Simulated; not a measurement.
```
SnTe
1.0
    0.09977     3.21374     3.18290
    3.21374     0.09977     3.18290
    3.31352     3.31352     0.00000
Sn Te
1 1
Cartesian
  0.00000   0.00000   0.00000
  3.31352   3.31352   3.18290
```

Calculation: r2SCAN with spin-orbit coupling, rigid bands (plane waves, PAW). Condition of this run: uniaxial stress along [110] of -2 GPa (compression positive) (the target of the relaxation). Geometry: cell and atoms relaxed with r2SCAN, then loaded as said. Sn and Te sit at the centred sites of the strained rocksalt cell, with no polar shift.

Question: Is this a good metal at this level?

Answer: No. No gap is resolved, and few carriers conduct, as in a semimetal or a zero-gap semiconductor. N(E_F) = 0.042 states/eV a cell at 300 K and the Drude plasma energy along x and y is 0.72 eV, several times under that of a simple or noble metal. Both figures are rough: they come from a 12×12×12 k-mesh, and every second point of it alone would show a gap.
